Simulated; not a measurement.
Defect: interstitial Ti in rock-salt TiN, neutral cell. The step: several atoms move together, Ti the farthest; the atom moves 2.13 Å along (0.50, 0.00, 0.00) of the unit cell; the moving atom starts with neighbours 4 N at 1.89; 4 Ti at 2.29 Å and ends with 4 N at 1.89; 4 Ti at 2.29 Å. A PBE band (plane-wave PAW, a 2×2×2 k-point mesh shifted by half a step, 64 host sites, 107 SCF runs with any check of the saddle's order, static, no finite-size correction) gives a forward barrier of 0.69 eV. The saddle point's order was not checked, and it lies on a symmetry element of the cell, where a band can be held. Sites that were not tried may lie lower.

Single points at the band's start and saddle point can refine it. Rough cost of one point, in units of the band's mean SCF on the same machine:

| Level | Cost of one point |
|---|---|
| PBE, a 4×4×4 k-point mesh shifted by half a step | about 10 |
| r2SCAN at 500 eV, a 2×2×2 k-point mesh shifted by half a step | about 3 |

Problem. Which of these move the barrier by more than 0.1 eV, and how far does each move it?

Solution. PBE, a 4×4×4 k-point mesh shifted by half a step: +0.21 eV; r2SCAN at 500 eV, a 2×2×2 k-point mesh shifted by half a step: +0.03 eV. Each functional is compared with PBE at the same k-points.

The program is a first-principles code.
